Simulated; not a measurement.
Start of a relaxation of (AlN)15/(GaN)3 zinc blende (111) superlattice on GaN (AlN and GaN held in this type, which need not be the stable form):

```xyz
36
Lattice="3.2163 0.0000 0.0000 -1.6082 2.7854 0.0000 0.0000 0.0000 45.0625" Properties=species:S:1:pos:R:3 pbc="T T T"
Al     0.0000     0.0000     0.0000
N      0.0000     0.0000     1.8592
Al     0.0000     1.8570     2.4789
N      0.0000     1.8570     4.3381
Al     1.6082     0.9285     4.9579
N      1.6082     0.9285     6.8171
Al     0.0000     0.0000     7.4368
N      0.0000     0.0000     9.2960
Al     0.0000     1.8570     9.9158
N      0.0000     1.8570    11.7750
Al     1.6082     0.9285    12.3947
N      1.6082     0.9285    14.2539
Al     0.0000     0.0000    14.8737
N      0.0000     0.0000    16.7329
Al     0.0000     1.8570    17.3526
N      0.0000     1.8570    19.2118
Al     1.6082     0.9285    19.8316
N      1.6082     0.9285    21.6908
Al     0.0000     0.0000    22.3105
N      0.0000     0.0000    24.1697
Al     0.0000     1.8570    24.7894
N      0.0000     1.8570    26.6486
Al     1.6082     0.9285    27.2684
N      1.6082     0.9285    29.1276
Al     0.0000     0.0000    29.7473
N      0.0000     0.0000    31.6065
Al     0.0000     1.8570    32.2263
N      0.0000     1.8570    34.0855
Al     1.6082     0.9285    34.7052
N      1.6082     0.9285    36.5644
Ga     0.0000     0.0000    37.2210
N      0.0000     0.0000    39.1906
Ga     0.0000     1.8570    39.8471
N      0.0000     1.8570    41.8167
Ga     1.6082     0.9285    42.4732
N      1.6082     0.9285    44.4428
```

These are PBE (plane waves to 420 eV, PAW) values and carry that method's errors. Scalar-relativistic, without spin–orbit coupling. Its k-point mesh 9×9×1, Fermi–Dirac width 0.01 eV.

Held fixed: cell quantities a, b, angles; free forces relaxed under 0.02 eV/Å.

Problem. What does it relax into, and how much energy is released?

Solution. The energy falls by 0.236 eV, and the end has space group P3m1, which the start had and the run cannot lower.

```xyz
36
Lattice="3.2163 0.0000 0.0000 -1.6082 2.7854 0.0000 0.0000 0.0000 45.5866" Properties=species:S:1:pos:R:3 pbc="T T T"
Al     0.0000     0.0000    -0.0620
N      0.0000     0.0000     1.8502
Al     0.0000     1.8569     2.4532
N      0.0000     1.8569     4.3645
Al     1.6082     0.9285     4.9677
N      1.6082     0.9285     6.8788
Al     0.0000     0.0000     7.4820
N      0.0000     0.0000     9.3931
Al     0.0000     1.8569     9.9963
N      0.0000     1.8569    11.9074
Al     1.6082     0.9285    12.5105
N      1.6082     0.9285    14.4215
Al     0.0000     0.0000    15.0246
N      0.0000     0.0000    16.9357
Al     0.0000     1.8569    17.5388
N      0.0000     1.8569    19.4498
Al     1.6082     0.9285    20.0529
N      1.6082     0.9285    21.9640
Al     0.0000     0.0000    22.5670
N      0.0000     0.0000    24.4781
Al     0.0000     1.8569    25.0811
N      0.0000     1.8569    26.9922
Al     1.6082     0.9285    27.5952
N      1.6082     0.9285    29.5063
Al     0.0000     0.0000    30.1094
N      0.0000     0.0000    32.0204
Al     0.0000     1.8569    32.6238
N      0.0000     1.8569    34.5353
Al     1.6082     0.9285    35.1332
N      1.6082     0.9285    37.0346
Ga     0.0000     0.0000    37.6992
N      0.0000     0.0000    39.6702
Ga     0.0000     1.8569    40.3226
N      0.0000     1.8569    42.2949
Ga     1.6082     0.9285    42.9535
N      1.6082     0.9285    44.9386
```
